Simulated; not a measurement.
**Alloy series in Nb**

Start from Nb in the bcc (W type) structure (space group Im-3m, No. 229; a = 3.3027 Å).

The other end (x = 1) is Zr in the bcc (W type) structure (space group Im-3m, No. 229; a model cell): 22.94 Å³/atom, gap zero; this end may not be an ambient phase.

Zr replaces a fraction x of Nb; each row is one arrangement (x, atoms in the cell, starting space group or random), fully relaxed.

Method: r2SCAN/PAW, no spin-orbit coupling.

Notes on the quantities. mixing energy: to 0.01 eV only: unlike meshes or grids; deviation of the volume from the linear: Vegard-type) interpolation.

```json
[
 {"variant": "base", "mixing energy": "–", "shortest interatomic distance": "286.0 pm", "density": "8.56 g/cm³", "deviation of the volume from the linear": "–"},
 {"variant": "x(Zr) = 0.25, 4 atoms, Fm-3m", "mixing energy": "+0.06 eV/atom", "shortest interatomic distance": "291.4 pm", "density": "8.07 g/cm³", "deviation of the volume from the linear": "-1.1 %"},
 {"variant": "x(Zr) = 0.25, 4 atoms, P4/mmm", "mixing energy": "+0.03 eV/atom", "shortest interatomic distance": "283.1 pm", "density": "7.97 g/cm³", "deviation of the volume from the linear": "+0.2 %"},
 {"variant": "x(Zr) = 0.333, 3 atoms, I4/mmm", "mixing energy": "?", "shortest interatomic distance": "?", "density": "7.77 g/cm³", "deviation of the volume from the linear": "?"},
 {"variant": "x(Zr) = 0.5, 4 atoms, Fd-3m", "mixing energy": "+0.06 eV/atom", "shortest interatomic distance": "297.0 pm", "density": "7.58 g/cm³", "deviation of the volume from the linear": "-1.6 %"},
 {"variant": "x(Zr) = 0.75, 4 atoms, P4/mmm", "mixing energy": "+0.06 eV/atom", "shortest interatomic distance": "303.3 pm", "density": "7.08 g/cm³", "deviation of the volume from the linear": "-1.0 %"},
 {"variant": "x(Zr) = 0.75, 4 atoms, Cmmm", "mixing energy": "+0.04 eV/atom", "shortest interatomic distance": "288.0 pm", "density": "7.03 g/cm³", "deviation of the volume from the linear": "-0.3 %"}
]
```

Task: Fill in the withheld entries from the trend.

Result: 
- x(Zr) = 0.333, 3 atoms, I4/mmm, mixing energy: +0.01 eV/atom
- x(Zr) = 0.333, 3 atoms, I4/mmm, shortest interatomic distance: 277.2 pm
- x(Zr) = 0.333, 3 atoms, I4/mmm, deviation of the volume from the linear: +0.4 %

Each cell is one ordered arrangement of few atoms, which overstates ordering effects compared with a random alloy. No phonon test of stability was made. The final runs are not spin-polarised. An odd electron count without spin: ZrNb3 and Zr3Nb. ZrNb3, ZrNb and Zr3Nb have a high density of states at the Fermi level and may be magnetic at this level. This is not the structure that Zr has at room temperature and ambient pressure.
